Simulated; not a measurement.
Worked example: self-consistent single point of the (110) slab of K2S (cut from a parent of space group no. 225; 24 atoms in the cell) in the unnamed code

Computed with LDA (PW92), PAW files made with PBE (plane waves; the unnamed code).

Input:

Unnamed-code input:
```yaml
crystal:
  lattice:
    - [7.35827600, 0.00000000, 0.00000000]
    - [0.00000000, 10.40617400, 0.00000000]
    - [0.00000000, 0.00000000, 19.86360000]
  atoms:
    - { symbol: K, position: [0.25000000, 0.77500000, 0.30206000] }
    - { symbol: K, position: [0.25000000, 0.02500000, 0.43402000] }
    - { symbol: K, position: [0.75000000, 0.02500000, 0.43402000] }
    - { symbol: K, position: [0.75000000, 0.77500000, 0.30206000] }
    - { symbol: K, position: [0.75000000, 0.52500000, 0.43402000] }
    - { symbol: K, position: [0.75000000, 0.27500000, 0.30206000] }
    - { symbol: K, position: [0.25000000, 0.27500000, 0.30206000] }
    - { symbol: K, position: [0.25000000, 0.52500000, 0.43402000] }
    - { symbol: K, position: [0.25000000, 0.27500000, 0.56598000] }
    - { symbol: K, position: [0.25000000, 0.52500000, 0.69794000] }
    - { symbol: K, position: [0.75000000, 0.52500000, 0.69794000] }
    - { symbol: K, position: [0.75000000, 0.27500000, 0.56598000] }
    - { symbol: K, position: [0.75000000, 0.02500000, 0.69794000] }
    - { symbol: K, position: [0.75000000, 0.77500000, 0.56598000] }
    - { symbol: K, position: [0.25000000, 0.77500000, 0.56598000] }
    - { symbol: K, position: [0.25000000, 0.02500000, 0.69794000] }
    - { symbol: S, position: [0.00000000, 0.77500000, 0.43402000] }
    - { symbol: S, position: [0.50000000, 0.52500000, 0.30206000] }
    - { symbol: S, position: [0.50000000, 0.02500000, 0.30206000] }
    - { symbol: S, position: [0.00000000, 0.27500000, 0.43402000] }
    - { symbol: S, position: [0.00000000, 0.27500000, 0.69794000] }
    - { symbol: S, position: [0.50000000, 0.02500000, 0.56598000] }
    - { symbol: S, position: [0.50000000, 0.52500000, 0.56598000] }
    - { symbol: S, position: [0.00000000, 0.77500000, 0.69794000] }
basis:
  ecutwfc: 30.9 Ry
kpoints:
  mp_grid: { grid: [4, 3, 1] }
hamiltonian:
  xc: lda
  pseudopotentials: { paw: { folder: ./paw }, kind: paw }
scf:
  occupations: { method: cold, width: 0.02 Ry }
output:
  forces: true
  eigenvalues: true
  stress: true
```

Log, with long lists cut:

```
WARN dft: RAYON_NUM_THREADS=1 ignored (pool sized by the plan → 1); use --threads N
Pseudopotentials: kind: paw
Pseudopotential: K, paw, valence charge 9
Pseudopotential: S, paw, valence charge 6
Crystal: 24 atoms, lattice volume = 1520.986 Å³
Basis set: ecut = 420.4159175005146 eV, 29761 PW (Γ)
Bands: 120, of which v1, the nominal top of the filled ones, is band 96 counted from 1 (95 counted from 0)
Symmetry: 16 space group operations
Space group: Pmmn (ITA 59), of the structure as read, at distance tolerance 1.2e-4 Å
k-points: 6 of 12
PAW frozen core: K, regenerated for the run's functional, and the local potential with it
PAW frozen core: S, regenerated for the run's functional, and the local potential with it
Initial density: superposition of atomic densities (neutral atoms: chi_scale 0, normalization atom)
Initial wavefunctions: pseudopotential atomic-orbital guess
Eigensolver: davidson
Functional: x = slater, c = lda
SCF iter   1: F=—  HF=-30934.734442 eV  |F-HF|=—  |Δ(HF+E_count)|=         —  Δρ=2.81e-2  dr2=4.34e1  ethr=3.10e-3  ⟨swp⟩=13.7  Hψ=3757  notcnv=0
all-band conjugate gradients solve this SCF's bands
preconditioner: auto → Resta (q_TF=auto, 1.932 Å⁻¹)
SCF iter   2: F=—  HF=-30920.349054 eV  |F-HF|=—  |Δ(HF+E_count)|=    1.44e1  S|Δr|=   2.85e-4  Δρ=1.20e-2  dr2=2.78e0  ethr=3.10e-3  ⟨swp⟩=4.0  Hψ=1719  notcnv=0  defer=98
SCF iter   3: F=—  HF=-30919.688205 eV  |F-HF|=—  |Δ(HF+E_count)|=   6.61e-1  S|Δr|=   1.63e-4  Δρ=5.14e-3  dr2=7.12e-1  ethr=1.45e-3  ⟨swp⟩=2.0  Hψ=775  notcnv=0  defer=98
SCF iter   4: F=—  HF=-30919.555867 eV  |F-HF|=—  |Δ(HF+E_count)|=   1.32e-1  S|Δr|=   1.14e-3  Δρ=1.54e-3  dr2=1.13e-1  ethr=3.71e-4  ⟨swp⟩=2.0  Hψ=814  notcnv=0  defer=98
SCF iter   5: F=—  HF=-30919.532387 eV  |F-HF|=—  |Δ(HF+E_count)|=   2.35e-2  S|Δr|=   6.96e-4  Δρ=4.74e-4  dr2=2.67e-3  ethr=5.89e-5  ⟨swp⟩=2.5  Hψ=999  notcnv=0  defer=93
SCF iter   6: F=—  HF=-30919.533353 eV  |F-HF|=—  |Δ(HF+E_count)|=   9.67e-4  S|Δr|=   1.21e-5  Δρ=1.47e-4  dr2=4.49e-4  ethr=1.39e-6  ⟨swp⟩=2.0  Hψ=1108  notcnv=0  defer=93
SCF iter   7: F=—  HF=-30919.533384 eV  |F-HF|=—  |Δ(HF+E_count)|=   2.90e-5  S|Δr|=   2.22e-5  Δρ=3.42e-5  dr2=3.85e-5  ethr=2.34e-7  ⟨swp⟩=2.0  Hψ=1107  notcnv=0  defer=93
SCF iter   8: F=—  HF=-30919.533191 eV  |F-HF|=—  |Δ(HF+E_count)|=   1.92e-4  S|Δr|=   1.15e-5  Δρ=1.08e-5  dr2=3.63e-6  ethr=2.01e-8  ⟨swp⟩=2.0  Hψ=889  notcnv=0  defer=93
SCF iter   9: F=—  HF=-30919.533191 eV  |F-HF|=—  |Δ(HF+E_count)|=   4.04e-7  S|Δr|=   2.55e-6  Δρ=3.29e-6  dr2=2.68e-7  ethr=1.89e-9  ⟨swp⟩=2.0  Hψ=771  notcnv=0  defer=93
SCF iter  10: F=-30919.533191 eV  HF=-30919.533191 eV  |F-HF|=8.73e-10  |Δ(HF+E_count)|=   3.09e-8  S|Δr|=   5.95e-7  Δρ=9.06e-7  dr2=1.62e-8  ethr=5.21e-11  ⟨swp⟩=24.3  Hψ=5036  notcnv=0
Mixer restart at iter 10: flushing history
SCF iter  11: F=—  HF=-30919.533221 eV  |F-HF|=—  |Δ(HF+E_count)|=         —  Δρ=3.19e-7  dr2=3.88e-9  ethr=8.41e-12  ⟨swp⟩=3.0  Hψ=1081  notcnv=0
SCF iter  12: F=-30919.533221 eV  HF=-30919.533221 eV  |F-HF|=2.47e-9  |Δ(HF+E_count)|=  3.67e-10  S|Δr|=  4.07e-10  Δρ=2.96e-7  dr2=3.15e-9  ethr=2.02e-12  ⟨swp⟩=3.0  Hψ=1415  notcnv=0
SCF 1 converged in 12 iterations: F = -30919.533221 eV  dr2 = 3.15e-9
SCF converged after 12 iterations
Stability not checked (fill_not_monotonic)
Free energy (F): -30919.533221 eV
F+E_penalty+E_count: -30919.533221 eV  (lagrangian_ev)
Harris-Foulkes:  -30919.533221 eV  (|F-HF|=2.47e-9)
Internal energy: -30919.533221 eV  (E = F + TS)
E sigma→0 (E₀):  -30919.533221 eV
Fermi energy:    0.634256 eV
Smearing:        width narrowed from 0.2721 eV (input) to 0.2080 eV after iteration 10, whose occupations did not sum to the number of electrons (Fermi level …
Step filling:    the computed levels leave a gap of 1.6722 eV = 8.0 smearing widths
--- Per-component energies (eV) ---
  E_band       = -2453.717292
  E_kinetic    = 4909.510402
  E_local      = -44936.561773  (includes V_loc(G=0)·N_el)
  E_nonlocal   = 531.109531
  E_hartree    = 20452.189035
  E_xc         = -2833.887279
  E_vxc        = -3283.738306  (∫ρ·V_xc dr)
  E_paw        = -16501.725372  (= ΣΔE_a)
  E_vpaw       = -578.410764  (= ΣTr[D̂ρ^β])
  E_aug_tail   = -0.000065  (compensation charges beyond the density's cutoff)
  E_ewald      = 7454.486716
  E_core_change = 5.345584  (= ΣΔE_core)
  E_smearing   = 0.000000  (= −TS)
  E_closure    = 0.000000  (closes the sum)
  E_count      = -0.000000  (occupations off the electron count; not in F)
  Σ components = -30919.533221   (vs F -30919.533221, Δ=0.00e0)
--- Forces (eV/Å), atoms counted from 1 ---
  atom   1  K      0.39290343     0.00000000     0.04428629
  atom   2  K      0.05272872     0.00000000    -0.00707950
  atom   3  K     -0.05272872     0.00000000    -0.00707950
  atom   4  K     -0.39290343     0.00000000     0.04428629
  atom   5  K     -0.05272872     0.00000000    -0.00707950
  atom   6  K     -0.39290343     0.00000000     0.04428629
  atom   7  K      0.39290343     0.00000000     0.04428629
  atom   8  K      0.05272872    -0.00000000    -0.00707950
  atom   9  K     -0.05272872     0.00000000     0.00707950
  atom  10  K     -0.39290343    -0.00000000    -0.04428629
  atom  11  K      0.39290343    -0.00000000    -0.04428629
  atom  12  K      0.05272872     0.00000000     0.00707950
  atom  13  K      0.39290343    -0.00000000    -0.04428629
  atom  14  K      0.05272872     0.00000000     0.00707950
  atom  15  K     -0.05272872     0.00000000     0.00707950
  atom  16  K     -0.39290343    -0.00000000    -0.04428629
  atom  17  S      0.00000000     0.00000000    -0.20762600
  atom  18  S      0.00000000     0.00000000     0.46912074
  atom  19  S      0.00000000     0.00000000     0.46912074
  atom  20  S      0.00000000     0.00000000    -0.20762600
  atom  21  S      0.00000000    -0.00000000    -0.46912074
  atom  22  S      0.00000000     0.00000000     0.20762600
  atom  23  S      0.00000000     0.00000000     0.20762600
  atom  24  S      0.00000000    -0.00000000    -0.46912074
  max |Σ_I F_I| component: 1.11e-16 eV/Å
--- Stress (GPa, compression-positive) ---
       -0.869308      -0.000000       0.000000
        0.000000      -1.515133       0.000000
        0.000000       0.000000      -0.803657
  P = ⅓ Tr σ = -1.0627 GPa (-10.627 kbar)
  The stress holds the Pulay correction. Without it, at fixed plane waves, as pw.x and ABINIT print it: P = -1.0671 GPa
--- Band table (eV; the first three rows and the last of 6) ---
  k-point 0: bands = ["-30.0974", "-30.0974", "-30.0965", "-30.0965", "-30.0661", "-30.0661", "-30.0654", "-30.0654", "-29.5364", "-29.5206", "-29.5206", "-29.5051", "-29.5039", "-29.4891", "-29.4891", "-29.4743", "-14.0500", "-14.0497", "-14.0303", [...]
  k-point 1: bands = ["-30.0972", "-30.0971", "-30.0967", "-30.0967", "-30.0660", "-30.0659", "-30.0656", "-30.0656", "-29.5343", "-29.5285", "-29.5128", "-29.5072", "-29.5020", "-29.4965", "-29.4817", "-29.4763", "-14.0455", "-14.0453", "-14.0359", [...]
  k-point 2: bands = ["-30.0929", "-30.0928", "-30.0920", "-30.0920", "-30.0707", "-30.0707", "-30.0700", "-30.0700", "-29.5317", "-29.5160", "-29.5160", "-29.5087", "-29.5006", "-29.4938", "-29.4938", "-29.4788", "-14.0010", "-14.0009", "-13.9849", [...]
  k-point 5: bands = ["-30.0825", "-30.0825", "-30.0822", "-30.0822", "-30.0807", "-30.0807", "-30.0803", "-30.0803", "-29.5182", "-29.5182", "-29.5126", "-29.5126", "-29.4973", "-29.4973", "-29.4918", "-29.4918", "-13.9004", "-13.9004", "-13.8980", [...]
```

The run converged in 12 iterations.

The starting cell comes from a database of computed structures (which also holds hypothetical and non-ambient phases and stackings), without a prior relaxation at this level. The slab is cut from that crystal, and its faces are unrelaxed. Its lattice was rescaled in the plane by a random factor within 2.5 % of one. Spin polarisation is off, though cut faces can carry moments; a gap of a slab can lie between surface states.

Cost on one core of a shared machine: roughly 70 s.
